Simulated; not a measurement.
## CsPbCl3, response to strain

The parent structure is CsPbCl₃ in the cubic perovskite structure (space group Pm-3m, No. 221; a = 5.619 Å).

Strains are applied to the cell and any free atomic positions relax.

All numbers come from Kohn–Sham DFT with the PBEsol functional, run with PAW and 420 eV plane waves, no SOC.

Notes on the quantities. electron mass: degenerate bands, along [100].

```
variant                   band gap   pressure                electron mass
------------------------  --------  ---------  ---------------------------
base                       1.83 eV   0.0 kbar   0.10, 0.83, 0.83 mₑ (at R)
isotropic strain −3.00 %   1.37 eV        ___  0.086, 0.73, 0.73 mₑ (at R)
isotropic strain −2.40 %       ___  21.6 kbar  0.090, 0.74, 0.74 mₑ (at R)
isotropic strain −1.80 %   1.57 eV  15.5 kbar                          ___
isotropic strain −1.20 %       ___   9.9 kbar  0.097, 0.78, 0.78 mₑ (at R)
isotropic strain −0.60 %   1.75 eV   4.7 kbar   0.10, 0.81, 0.81 mₑ (at R)
```

### Question
Some entries are withheld; estimate them.

### Answer

- isotropic strain −3.00 %, pressure: 28.3 kbar
- isotropic strain −2.40 %, band gap: 1.48 eV
- isotropic strain −1.80 %, electron mass: 0.094, 0.76, 0.76 mₑ (at R)
- isotropic strain −1.20 %, band gap: 1.66 eV

Spin-orbit coupling, missing from the scalar runs, can matter with Pb. Effective masses come from finite differences of ±0.01 Å⁻¹. Stability against distortions was not tested. Many cubic perovskites are stable only at high temperature; tilts and polar distortions were not tested. This is not the structure that CsPbCl3 has at room temperature and ambient pressure.
